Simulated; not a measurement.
Start from GeSe in the GeS type structure (space group Pnma, No. 62; layered, stacked along the Cartesian x axis).

```yaml
crystal:
  lattice:
    - [10.51975, 0.00000, 0.00000]
    - [0.00000, 3.82370, 0.00000]
    - [0.00000, 0.00000, 4.14287]
  atoms:
    - { symbol: Ge, position: [0.61626, 0.75000, 0.59745] }
    - { symbol: Ge, position: [0.88374, 0.25000, 0.09745] }
    - { symbol: Ge, position: [0.38374, 0.25000, 0.40255] }
    - { symbol: Ge, position: [0.11626, 0.75000, 0.90255] }
    - { symbol: Se, position: [0.35696, 0.75000, 0.99218] }
    - { symbol: Se, position: [0.14304, 0.25000, 0.49218] }
    - { symbol: Se, position: [0.64304, 0.25000, 0.00782] }
    - { symbol: Se, position: [0.85696, 0.75000, 0.50782] }
```

Cartesian axes are those of the cell as printed.

The values are results of PBEsol-D3(BJ)/PAW, without spin-orbit coupling, not measurements.

Before the change:

- Band gap = 0.11 eV
- Volume per atom = 20.83 Å³
- Gap character = indirect, Γ–Z (67 % along) → Γ–Z (17 % along)

The change: biaxial strain −0.80 %, plane normal [001], relaxed out of plane (Cartesian); in-plane vectors clamped, the third vector and the atoms free.

Task: What does the calculation give for the in-plane stress, band gap, volume per atom and gap character after the change?

Result: The mean in-plane stress (compression positive) amounts to +0.6 GPa; the band gap rises by 0.05 eV (0.11 eV → 0.16 eV); the volume per atom falls by 0.15 Å³ (20.83 Å³ → 20.68 Å³); the gap character stays indirect, Γ–Z (67 % along) → Γ–Z (17 % along), with the conduction band at Γ almost as low.

Stability against distortions was not tested. The zero or small gap of GeSe can change with the level of theory.
